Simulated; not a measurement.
A constructed model of the (111)A surface of zinc-blende ZnS (in the relaxation the Zn under the adatom lost its 3 S–Zn bonds and left the surface layer, so the results are for a Zn vacancy with two Zn atoms above the surface), Zn-terminated, started as 2x2 Zn adatom at T1 (bottom of the slab: 2 H on 4 bottom sites)

These are PBE (plane waves to 420 eV, PAW) values and carry that method's errors.

Slab: 35 atoms, 14.2 Å thick at the start with caps and adatoms; k 3x3x1, smearing 0.025 eV, dipole-corrected; 8 atoms held, the rest relaxed; symmetry of the start imposed; no spin, no spin-orbit, no U. In PBE it lies 0.05 eV a 1x1 cell over the lowest computed structure of the same composition (2x2 Zn adatom at T4).

| Quantity | Result |
|---|---|
| gap of the slab on its k-mesh | 1.57 eV |
| highest filled level below the top vacuum level | 4.98 eV |
| energy released by relaxation | 2.06 eV |
| cost | around 60 core-minutes (rough) |
